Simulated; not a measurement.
## A computed series for ScF3: response to strain

Consider ScF3 in the ReO3 type structure (space group Pm-3m, No. 221; a = 4.0205 Å). Axes: x, y, z lie along the cube axes.

Strains are applied to the cell, with the other strains held at zero; under biaxial strain the out-of-plane vector relaxes. Symmetry keeps each F midway between its two Sc neighbours in all these cells, so the ScF6 octahedra can't tilt and the Sc–F–Sc links can't buckle, even under compression.

Levels (PAW): PBEsol (420 eV, no spin-orbit coupling); r2SCAN (500 eV, no SOC); HSE06 (420 eV, no SOC).

Band gaps by level, all at the geometries relaxed with PBEsol:

```tsv
case	PBEsol	r2SCAN	HSE06
base	6.26 eV	7.02 eV	8.84 eV
biaxial strain −0.24 %, plane normal [110], relaxed out of plane	6.27 eV	7.03 eV	8.85 eV
uniaxial strain ε_xx = −5.17 %	6.35 eV	7.13 eV	8.94 eV
uniaxial strain ε_yy = +5.93 %	5.77 eV	6.51 eV	8.31 eV
tensor shear ε_yz = −1.49 %	6.25 eV	7.01 eV	8.82 eV
strain tensor (xx, yy, zz, yz, xz, xy) = (−0.16, +1.43, +0.85, −0.27, +0.11, −0.07) %	6.11 eV	6.86 eV	8.67 eV
strain tensor (xx, yy, zz, yz, xz, xy) = (+0.47, −1.19, +0.63, −1.19, −0.20, −2.26) %	6.19 eV	6.95 eV	8.75 eV
```

Single points use the geometry relaxed with PBEsol. HSE06 was sampled on its mesh, a few special points and the semilocal edge points, so its gap is an upper bound. No phonon test of stability was made. The base started in R32 and relaxed to Pm-3m at this level. All final runs are without spin polarisation.
